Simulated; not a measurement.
The parent structure is WTe₂ (space group Fm-3m, No. 225; a = 6.5690 Å; a hypothetical phase, not in the database extracts checked).

Perturbation: a fraction x = 0.75 of the Te sites is given to Sn, ordered in a cell of 6 atoms (starting symmetry R3m) and fully relaxed.

The other end (x = 1) is Sn$_{2}$W (space group Fm-3m, No. 225; a hypothetical phase, not in the database extracts checked): 23.10 Å³/atom, gap zero; this end may not be an ambient phase.

Levels (PAW): PBEsol (420 eV, no spin-orbit coupling); PBEsol+SOC (420 eV, with spin-orbit coupling).

The geometry is relaxed with PBEsol.

- PBEsol pressure: 0.0 GPa

With PBEsol+SOC at the same geometry, the pressure goes from zero to 0.2 GPa.

Single points use the geometry relaxed with PBEsol. Differences between runs with and without spin-orbit coupling are approximate. Each cell is one ordered arrangement of few atoms, which overstates ordering effects compared with a random alloy. No phonon test of stability was made. The runs without spin-orbit coupling are not spin-polarised. Sn3W2Te, WTe2 and Sn2W have a high density of states at the Fermi level and may be magnetic at this level.
